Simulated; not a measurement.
Take TlBr in the CsCl type structure (space group Pm-3m, No. 221; a = 3.8395 Å) as the base.

Calculations: Kohn–Sham DFT with the LDA functional, run with PAW and 420 eV plane waves, no SOC.

One change was made to it. Results:

The band gap changes from 1.37 eV to zero; the density rises by 2.28 g/cm³ (8.34 g/cm³ → 10.62 g/cm³).

Task: Which of these changes matches the shifts?
(A) pressure 0.9 GPa
(B) pressure 15 GPa
(C) pressure 2.1 GPa

Result: B, pressure 15 GPa. For comparison, the band gap in the other runs: pressure 2.1 GPa gives 1.19 eV; pressure 0.9 GPa gives 1.29 eV.

The mesh was chosen for an insulator and is coarse for the gapless case. Spin-orbit coupling, missing from the scalar runs, can matter with Tl. Load acts through the strain it causes; cell and atoms are relaxed under it. No phonon test of stability was made. No other phases were tried under pressure. The final runs are not spin-polarised. A zero or small gap of TlBr under pressure 15 GPa can be the functional's error rather than a property of the material.
